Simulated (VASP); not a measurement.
## CsPbBr3: energy against strain

CsPbBr3 (cubic perovskite, Pm-3m, 43.312 Å³/atom and stress up to 0.03 GPa in the relaxed cell, cube axes along x, y and z) under an equal strain ε along x and y, with z held. PBE in VASP (plane waves, PAW), 480 eV, 6×6×6 Γ-centred mesh, Gaussian smearing 0.05 eV; ions are relaxed, or left where forces stay under 0.02 eV/Å, within the symmetry of each cell. Against the start cell, which lies near the measured one, the relaxed cell differs by 7.1 % in volume; the values below rest on it.

Here s stands for strain and y for E less E0.

| strain (%) | E less E0 (meV/atom) |
|---|---|
| -1.50 | 3.04 |
| -1.00 | 1.30 |
| -0.50 | 0.30 |
| 0.00 | 0.00 |
| 0.50 | 0.36 |
| 1.00 | 1.34 |
| 1.50 | 2.91 |
| 3.00 | ? |

Fit y against s with a parabola, and predict the withheld value at s = 3.00.

Least squares gives y = -0.001 - 0.0179·s + 1.3224·s². Residuals (row less fit): 0.039, -0.039, -0.039, 0.001, 0.039, 0.036, -0.038; standard error 0.047 (degrees of freedom: 4). Twice the quadratic coefficient over the volume, 2 × 1.3224 meV × 10⁴ × 0.1602 / 43.312 Å³, is the elastic constants 2(C11 + C12) = 98 ± 2 GPa (± standard error of the fit, which holds the terms cut off). At the withheld row, y = -0.001 - 0.0179 × 3.0 + 1.3224 × 3.0² = 11.847 meV/atom. The calculation gives 10.81 meV/atom, 1.037 meV/atom below the prediction (9.6 % of the range of y in the table). The row lies outside the fitted rows, so this is an extrapolation. From the scatter of the fitted rows alone, a prediction at this place has a standard error of 0.180 meV/atom, so the miss is 5.8 times that.

A polynomial of degree 3 through the 12 other runs of the series gives 10.76 there, so most of the miss is curvature that the fit leaves out. The primitive cell can neither tilt nor turn polar against its symmetry, as such crystals can under strain. Spin-orbit coupling is left out, which can shift these values for the heavy elements here. CsPbBr3 is here the ideal cubic form; the compound distorts at low or room temperature. Rows are the converged runs of the series near zero and its far end, less any whose ions stayed unrelaxed beside relaxed ones; series whose fitted rows scatter by over a few per cent of the range, as at a crossing or softening among them, aren't shown in this form. Most that stay on the fit to the last digits aren't either.
